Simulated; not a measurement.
WSe2: response to strain

Base system: WSe$_{2}$ (space group P6_3/mmc, No. 194; a = 3.230 Å, c = 12.411 Å; layered, stacked along the Cartesian z axis). Axes: x lies along a and z along c of the hexagonal cell.

Strains are applied to the cell and any free atomic positions relax.

Calculations: PBEsol-D3(BJ), PAW, 420 eV (spin-orbit coupling left out).

Candidates:
(a) tensor shear ε_xz = +2.00 %
(b) tensor shear ε_xz = +1.33 %
(c) tensor shear ε_xz = +1.00 %
(d) tensor shear ε_xz = +1.67 %

Notes on the quantities. energy relative to the base: free energy F.

### Question
Order them by energy relative to the base, lowest first.

### Answer
(c) tensor shear ε_xz = +1.00 % (+0.9 meV/atom), (b) tensor shear ε_xz = +1.33 % (+1.5 meV/atom), (d) tensor shear ε_xz = +1.67 % (+2.4 meV/atom), (a) tensor shear ε_xz = +2.00 % (+3.4 meV/atom)

Stability against distortions was not tested.
